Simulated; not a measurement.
```yaml
crystal:
  lattice:
    - [4.60327, 0.00000, 0.00000]
    - [0.00000, 4.60327, 0.00000]
    - [0.00000, 0.00000, 40.01620]
  atoms:
    - { symbol: Mg, position: [0.00000, 0.00000, 0.00099] }
    - { symbol: Te, position: [0.50000, 0.00000, 0.04168] }
    - { symbol: Mg, position: [0.50000, 0.50000, 0.08237] }
    - { symbol: Te, position: [0.00000, 0.50000, 0.12302] }
    - { symbol: Mg, position: [0.00000, 0.00000, 0.16368] }
    - { symbol: Te, position: [0.50000, 0.00000, 0.20433] }
    - { symbol: Mg, position: [0.50000, 0.50000, 0.24498] }
    - { symbol: Te, position: [0.00000, 0.50000, 0.28564] }
    - { symbol: Mg, position: [0.00000, 0.00000, 0.32630] }
    - { symbol: Te, position: [0.50000, 0.00000, 0.36698] }
    - { symbol: Mg, position: [0.50000, 0.50000, 0.40767] }
    - { symbol: Te, position: [0.00000, 0.50000, 0.44805] }
    - { symbol: Hg, position: [0.00000, 0.00000, 0.49092] }
    - { symbol: Te, position: [0.50000, 0.00000, 0.53356] }
    - { symbol: Hg, position: [0.50000, 0.50000, 0.57618] }
    - { symbol: Te, position: [0.00000, 0.50000, 0.61893] }
    - { symbol: Hg, position: [0.00000, 0.00000, 0.66161] }
    - { symbol: Te, position: [0.50000, 0.00000, 0.70433] }
    - { symbol: Hg, position: [0.50000, 0.50000, 0.74705] }
    - { symbol: Te, position: [0.00000, 0.50000, 0.78974] }
    - { symbol: Hg, position: [0.00000, 0.00000, 0.83249] }
    - { symbol: Te, position: [0.50000, 0.00000, 0.87510] }
    - { symbol: Hg, position: [0.50000, 0.50000, 0.91774] }
    - { symbol: Te, position: [0.00000, 0.50000, 0.96061] }
```

Calculation: PBE (plane waves to 420 eV, PAW). Spin–orbit coupling is left out; with elements this heavy it can move edges by tenths of an eV. Its k-point mesh 7×7×1, Fermi–Dirac width 0.01 eV.

Problem. This cell holds two materials in layers. Name them, and give its gap.

Solution. A (001) superlattice of 6 double layers of MgTe and 6 of HgTe (both in the zinc blende type), in-plane lattice that of MgTe; the cell holds Mg6Te12Hg6 (MgTe held in this type, which need not be the stable form).
| Quantity | Value |
|---|---|
| strain of bulk HgTe held on this lattice, in plane and along the normal | -2.12 %, then +2.77 % |
| PBE gap of the superlattice over the mesh and listed points off it | under 0.05 eV |
